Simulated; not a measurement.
**LiF, response to strain**

The reference is LiF in the rock salt structure (space group Fm-3m, No. 225; a = 4.068 Å). Axes: x, y, z lie along the cube axes.

Strains are applied to the cell and any free atomic positions relax; under biaxial strain the out-of-plane vector relaxes too.

The values are results of Kohn–Sham DFT with the PBE functional, run with PAW and 420 eV plane waves, no spin-orbit coupling, not measurements.

```tsv
biaxial strain, plane normal [001], relaxed out of plane (%)	out-of-plane strain (%)
0	0.00
0.5	-0.42
1	?
1.5	-1.22
2	-1.60
2.5	-1.97
3	-2.33
```

Q: Fit ε⊥ = −νε + γε² (strains in %) to the rows shown and predict the withheld row.

A: Least squares on the printed values gives ν = 0.85 (the biaxial Poisson response) and γ = 0.024 (largest residual 0.00 %); this predicts -0.82 %, and the run gives -0.83 %, in agreement.

Whether these cells are dynamically stable was not tested.
